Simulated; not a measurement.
Defect migration in Al2ZnSe4 (I-4): interstitial H, charge state +1. These are PBE, PAW (plane waves to 420 eV) values and carry that method's errors.

Cell of 56 host sites held at the relaxed PBE lattice; the Γ point alone; Fermi-Dirac width 0.01 eV, spin-restricted; finite-size errors left in. No zero-point or tunnelling terms. The charge state is imposed; whether it is stable for some Fermi level was not computed. Sites that were not tried may lie lower.

Barriers: single points on a 2×2×2 k-point mesh shifted by half a step at the bands' geometries.

Relaxed starting cell (atoms counted from 1):

```xyz
57
Lattice="11.2523 0.0000 0.0000 0.0000 11.2523 0.0000 0.0000 0.0000 10.9836" Properties=species:S:1:pos:R:3 pbc="T T T"
Al     2.9119    -0.0893     2.5823
Al     2.8118     5.6417     2.7307
Al     8.4138     0.0035     2.7297
Al     8.4404     5.6332     2.7245
Al     2.8103     2.8248    -0.0314
Al     2.8152     8.4218    -0.0341
Al     8.4473     2.8269     0.0036
Al     8.4294     8.4372    -0.0093
Zn    -0.0150     0.0032    -0.0417
Zn    -0.0089     5.6228     0.0069
Zn     5.6483    -0.0074    -0.0399
Zn     5.6307     5.6394    -0.0089
Se     4.2451     1.4963     1.4103
Se     4.2195     7.1108     1.4339
Se     9.8579     1.4607     1.4459
Se     9.8497     7.1094     1.4366
Se     4.3227     4.2447     4.0168
Se     4.2694     9.8571     4.0640
Se     9.9091     4.2216     4.0423
Se     9.8914     9.8254     4.0175
Se     1.4116     4.1362     1.4505
Se     1.3859     9.7646     1.4083
Se     7.0296     4.1577     1.4375
Se     7.0170     9.7782     1.4338
Se     1.5309     1.2432     4.2395
Se     1.3272     7.0428     4.0239
Se     6.9525     1.4264     4.0235
Se     6.9668     7.0479     4.0205
Al    -0.0028     2.8183     8.2487
Al    -0.0173     8.4188     8.2529
Al     5.6454     2.8344     8.2557
Al     5.6209     8.4481     8.2279
Al    -0.1551    -0.1061     5.5926
Al    -0.0207     5.6547     5.4750
Al     5.6344     0.0266     5.4830
Al     5.6456     5.6603     5.4861
Zn     2.9675     3.0308     5.6357
Zn     2.7885     8.4205     5.4831
Zn     8.3993     2.8471     5.4701
Zn     8.4087     8.4309     5.4891
Se     1.3765     4.3322     6.9525
Se     1.3881     9.9064     6.9453
Se     7.0359     4.3105     6.9374
Se     7.0256     9.9273     6.9248
Se     1.4776     1.4009     9.5169
Se     1.4680     7.0087     9.5296
Se     7.1224     1.4136     9.5331
Se     7.0953     7.0367     9.5231
Se     4.2249     1.3639     6.9476
Se     4.2126     6.9761     6.9219
Se     9.8015     1.3789     6.9377
Se     9.8247     6.9698     6.9299
Se     4.1510     4.2399     9.5276
Se     4.1425     9.8560     9.5200
Se     9.7786     4.2294     9.5373
Se     9.7637     9.8478     9.5243
H      0.6127     2.0292     3.3694
```
Cell charge +1.

End state 1 differs by these moves (Å; atoms that move under 0.08 Å are left out):

```csv
atom,element,Δx,Δy,Δz
25,Se,-0.14,0.05,-0.11
37,Zn,0.16,0.27,0.21
41,Se,-0.05,0.04,0.06
57,H,1.79,-1.04,1.82
```

Task: Predict the forward and backward barriers to end state 1 from PBE, PAW.

Result: forward 0.67 eV, backward 0.34 eV; at the saddle point atom 57 has neighbours Se at 1.48 Å. The saddle point's order was not checked.

End state 2 differs by these moves (Å; atoms that move under 0.08 Å are left out):

| atom | element | Δx | Δy | Δz |
|---|---|---|---|---|
| 1 | Al | -0.10 | 0.10 | 0.16 |
| 3 | Al | -0.08 | -0.09 | 0.16 |
| 7 | Al | -0.13 | 0.14 | -0.12 |
| 9 | Zn | 0.23 | -0.16 | -0.13 |
| 15 | Se | -0.18 | -0.17 | -0.21 |
| 25 | Se | -0.22 | 0.16 | -0.21 |
| 33 | Al | 0.15 | 0.11 | -0.08 |
| 37 | Zn | -0.17 | -0.21 | -0.16 |
| 57 | H | -1.42 | 0.19 | -1.26 |

Task: Estimate the forward and backward barriers to end state 2 that PBE, PAW returns for this input.

Result: forward 0.27 eV, backward 0.27 eV; at the saddle point atom 57 has neighbours Se at 1.76, Se at 1.86 Å. The saddle point's order was not checked.

End state 3 differs by these moves (Å; atoms that move under 0.08 Å are left out):

| atom | element | Δx | Δy | Δz |
|---|---|---|---|---|
| 1 | Al | -0.11 | 0.09 | 0.14 |
| 4 | Al | -0.11 | 0.09 | -0.14 |
| 19 | Se | -0.20 | 0.17 | 0.20 |
| 25 | Se | -0.20 | 0.17 | -0.20 |
| 33 | Al | 0.17 | 0.09 | -0.12 |
| 34 | Al | 0.17 | 0.09 | 0.12 |
| 37 | Zn | -0.12 | -0.24 | -0.17 |
| 39 | Zn | -0.12 | -0.24 | 0.17 |
| 41 | Se | 0.07 | -0.07 | -0.01 |
| 51 | Se | 0.07 | -0.07 | 0.01 |
| 57 | H | -1.23 | 1.58 | 0.00 |

Task: Predict the forward and backward barriers to end state 3 from PBE, PAW.

Result: forward 0.36 eV, backward 0.36 eV; at the saddle point atom 57 has neighbours 2 Se at 1.82 Å. The saddle point's order was not checked, and it lies on a symmetry element of the cell, where a band can be held.
